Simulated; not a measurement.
Checking a run of the unnamed code on Sb (R-3m, 2 atoms in the cell). The aim is a self-consistent single point with DFT, PBE, plane waves, PAW files.

The input file:

Unnamed-code input:
```yaml
crystal:
  lattice:
    - [2.188603, 1.263591, 3.850178]
    - [-2.188603, 1.263591, 3.850178]
    - [0.000000, -2.527181, 3.850178]
  atoms:
    - { symbol: Sb, position_ang: [-0.000000, 0.000000, 3.098546] }
    - { symbol: Sb, position_ang: [0.000000, 0.000001, 8.451988] }
basis:
  ecutwfc: 105.0
kpoints:
  mp_grid:
    grid: [9, 9, 9]
hamiltonian:
  xc: pbe
  pseudopotentials:
    paw: { folder: ./paw }
    kind: paw
scf:
  occupations:
    method: cold
    width: 0.05
output:
  forces: true
  eigenvalues: true
  stress: true
```

The program printed (abridged):

```
WARN basis.ecutwfc = 105 eV is below the records' recommended cutoff, and the density's cutoff is lower with it unless basis.ecutrho_ratio is high enough to …
Pseudopotentials: kind: paw
Pseudopotential: Sb, paw, valence charge 15
Crystal: 2 atoms, lattice volume = 63.886 Å³
Basis set: ecut = 105 eV, 169 PW (Γ), exchange–correlation on 32×32×32 points (8 copies of the dense FFT grid, shifted against one another)
Bands: 19, of which v1, the nominal top of the filled ones, is band 15 counted from 1 (14 counted from 0)
Symmetry: 12 space group operations
Space group: R-3m (ITA 166), of the structure as read, at distance tolerance 4.0e-5 Å
k-points: 85 of 729
Initial density: superposition of atomic densities (chi_scale 0.1, normalization cell)
Initial wavefunctions: pseudopotential atomic-orbital guess
Eigensolver: davidson
Functional: x = pbe(κ = 0.804, μ = 0.2195149727645171), c = pbe(β = 0.06672455060314922)
SCF iter   1: F=—  HF=-12690.007798 eV  |F-HF|=—  |Δ(HF+E_count)|=         —  Δρ=5.64e-1  dr2=1.41e2  ethr=3.10e-3  ⟨swp⟩=4.0  Hψ=6480  notcnv=0
all-band conjugate gradients solve this SCF's bands
preconditioner: auto → none
SCF iter   2: F=—  HF=-12593.750498 eV  |F-HF|=—  |Δ(HF+E_count)|=    9.63e1  S|Δr|=    0.00e0  Δρ=1.85e-1  dr2=1.05e1  ethr=3.10e-3  ⟨swp⟩=3.9  Hψ=4714  notcnv=0
   [... lines left out ...]
SCF iter   6: F=—  HF=-12587.205686 eV  |F-HF|=—  |Δ(HF+E_count)|=   5.27e-5  S|Δr|=    0.00e0  Δρ=1.46e-4  dr2=1.22e-5  ethr=6.48e-7  ⟨swp⟩=2.0  Hψ=2048  notcnv=0
SCF iter   7: F=—  HF=-12587.206622 eV  |F-HF|=—  |Δ(HF+E_count)|=   9.36e-4  S|Δr|=    0.00e0  Δρ=3.13e-5  dr2=5.52e-7  ethr=4.07e-8  ⟨swp⟩=2.0  Hψ=2891  notcnv=0
SCF iter   8: F=-12587.206622 eV  HF=-12587.206622 eV  |F-HF|=1.23e-8  |Δ(HF+E_count)|=   3.52e-7  S|Δr|=    0.00e0  Δρ=4.54e-6  dr2=8.67e-9  ethr=3.33e-10  ⟨swp⟩=6.1  Hψ=7243  notcnv=0
SCF 1 converged in 8 iterations: F = -12587.206622 eV  dr2 = 8.67e-9
Stability not checked (fill_not_monotonic)
Free energy (F): -12587.206622 eV
Internal energy: -12587.206707 eV  (E = F + TS)
E sigma→0 (E₀):  -12587.206651 eV
Entropy (-TS):   0.000085 eV (0.042 meV/atom)
Fermi energy:    7.915025 eV
--- Forces (eV/Å), atoms counted from 1 ---
  atom   1  Sb     0.00000000    -0.00000020    -4.72953070
  atom   2  Sb     0.00000000     0.00000020     4.72953070
--- Stress (GPa, compression-positive) ---
      -22.513384       0.000000       0.000000
        0.000000     -22.513384      -0.000001
        0.000000      -0.000001     -53.652321
  P = ⅓ Tr σ = -32.8930 GPa (-328.930 kbar)
  The stress holds the Pulay correction. Without it, at fixed plane waves, as pw.x and ABINIT print it: P = -2455.8919 GPa
```

Q: Is this run sound? If not, what is wrong?

A: The run is not sound. The fault is a basis or grid far too coarse for these potentials. Far below the cutoff that the potentials were made for, the basis cannot represent the orbitals near the nuclei, and energies, forces and above all the stress go wrong. To fix it, restore the cutoff that the potentials need and check convergence. The run converged in 8 iterations without an error; against the sound input the free energy rises by 191 eV/atom, the pressure goes from 0.19 to -32.89 GPa and the largest force goes from 0.086 to 4.730 eV/Å. At a fixed set of plane waves, without the program's Pulay estimate, the pressure is -2455.89 GPa against 0.17 GPa.

An input that runs soundly differs in these lines (not the only fix; some lines may just follow from the change or write a value another way):
```diff
-basis:
-  ecutwfc: 105.0
```

With that input, the run converged in 8 iterations: free energy E − TS (on the zero of these files) -12969.1542 eV; top of the valence band (on the code's own zero) 9.32 eV; gap on the k-point mesh 0.17 eV (an artefact of the 9×9×9 mesh, which misses the small electron and hole pockets: antimony is a semimetal, without a gap); pressure 0.19 GPa; largest force (vector length) 0.086 eV/Å (DFT, PBE, plane waves, PAW files).

On the sound input: the starting cell comes from a database of computed structures (which also holds hypothetical and non-ambient phases and stackings), without a prior relaxation at this level. Its lattice was rescaled by a random factor within 2.5 % of one. Spin-orbit coupling is off. The unnamed code's pressure includes its estimate of the finite-basis (Pulay) stress.
